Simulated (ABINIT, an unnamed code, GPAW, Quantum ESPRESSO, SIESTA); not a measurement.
**Mg7Cu (P-6m2, 8 atoms in the cell) computed with different codes at matched settings**

Self-consistent single point.

```
Mg7Cu
1.0
    6.19671     0.00000     0.00000
   -3.09836     5.36651     0.00000
    0.00000     0.00000     5.01070
Mg Cu
7 1
Direct
  0.16593   0.33185   0.00000
  0.16593   0.83407   0.00000
  0.66815   0.83407   0.00000
  0.98963   0.49481   0.50000
  0.50519   0.01037   0.50000
  0.50519   0.49481   0.50000
  0.00000   0.00000   0.50000
  0.66667   0.33333   0.00000
```

All programs got the same cell, k-point mesh and kind of occupations (in the unnamed code's words: kpoints.mp_grid.grid = 4 4 5; scf.occupations.method = gaussian; scf.occupations.width = 0.1 eV); potentials, basis and cutoffs are each program's usual ones.

| code | model | pressure (GPa) | largest force (eV/Å) | k-points | cutoff |
|---|---|---|---|---|---|
| SIESTA | GGA PBEsol, numerical atomic orbitals DZP, PseudoDojo PBEsol standard norm-conserving potentials (rewritten from UPF to PSML) | 0.49 | 0.070 | 44 | grid 400 Ry |
| ABINIT | PBEsol, PAW (JTH v2.0 PBE PAW, files made for PBE) | -1.11 | 0.062 | 12 | 30 Ha |
| GPAW | PBEsol, GPAW PAW datasets PBEsol (made by gpaw-setup) | -1.03 | 0.053 | 12 | 850 eV |
| unnamed code | PBEsol, PAW files made with PBE | -1.07 | 0.062 | 12 | default |
| Quantum ESPRESSO | PBEsol, PseudoDojo standard norm-conserving (PBESOL) pseudopotentials | -1.06 | 0.071 | 12 | 95 Ry |

Size of the force on each atom (eV/Å): Sizes of forces hide their directions.

```
code                Mg1    Mg2    Mg3    Mg4    Mg5    Mg6    Mg7    Cu8
----------------  -----  -----  -----  -----  -----  -----  -----  -----
SIESTA            0.070  0.070  0.070  0.014  0.014  0.014  0.000  0.000
ABINIT            0.024  0.024  0.024  0.062  0.062  0.062  0.000  0.000
GPAW              0.019  0.019  0.019  0.053  0.053  0.053  0.000  0.000
unnamed           0.018  0.018  0.018  0.062  0.062  0.062  0.000  0.000
Quantum ESPRESSO  0.019  0.019  0.019  0.071  0.071  0.071  0.000  0.000
```

The spread over the programs that give each value: pressure within 1.60 GPa; largest force within 0.018 eV/Å.

The starting cell comes from a database of computed structures (which also holds hypothetical and non-ambient phases and stackings), without a prior relaxation at this level. On the unnamed code's run: Spin polarisation is off.

Question: Why do the programs differ, and what cannot be compared?

Answer: Differences of this kind can come from the potentials, where these differ, and from what each basis and cutoff leave unconverged. The valence holds different numbers of electrons (SIESTA 89, ABINIT 89, GPAW 81, the unnamed code 89, Quantum ESPRESSO 89). The zero of total energies and Fermi levels follows the potentials and each program's conventions, so they are not compared here. SIESTA uses small atom-centred bases, whose incompleteness enters pressures, forces and empty levels differently from a plane-wave cutoff. The unnamed code's pressure is given at a fixed set of plane waves, as the other plane-wave codes print theirs. The programs reduce the same mesh by symmetry to different extents, which changes the work and not the result. In the pressure, SIESTA (by 1.56) lies more than 1 GPa from the median of the plane-wave programs.

Left out of this page: CP2K (unsound by tests on forces, stress, charge or solver warnings); Elk (not drawn, or without a comparable value); FLEUR (with a known weakness of the program).

Keys are those of the unnamed code.
